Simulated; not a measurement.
Reference: monolayer GeSe, PBE, rigid bands (plane waves, PAW, scalar-relativistic); axes and stresses refer to this cell.

```
CELL_PARAMETERS angstrom
      3.97348     0.00000     0.00000
      0.00000     4.27926     0.00000
      0.00000     0.00000    18.83059
ATOMIC_POSITIONS crystal
  Ge 0.75000 0.89407 0.56429
  Ge 0.25000 0.39407 0.43571
  Se 0.25000 0.48053 0.56912
  Se 0.75000 0.98053 0.43088
```

hole mass along y: 0.164 mₑ
electron conductivity mass: 0.199 mₑ
hole mass along x: 0.31 mₑ

```
Change               hole mass along y  electron conductivity mass  hole mass along x
-------------------  -----------------  --------------------------  -----------------
biaxial strain +1 %           0.188 mₑ                     0.22 mₑ            0.39 mₑ
biaxial strain +2 %                  …                     0.23 mₑ                  …
biaxial strain +3 %                  …                     0.25 mₑ                  …
biaxial strain -3 %           0.111 mₑ                    0.152 mₑ           0.145 mₑ
```

Problem. Complete the blanks.

Solution. 
- biaxial strain +2 %, hole mass along y: 0.22 mₑ
- biaxial strain +2 %, hole mass along x: 0.48 mₑ
- biaxial strain +3 %, hole mass along y: 0.25 mₑ
- biaxial strain +3 %, hole mass along x: 0.56 mₑ

Masses are for dilute carriers at 300 K, harmonic means over directions unless an axis is named. Spin-orbit coupling is left out. The structure type is held under load, also where the real crystal would transform.
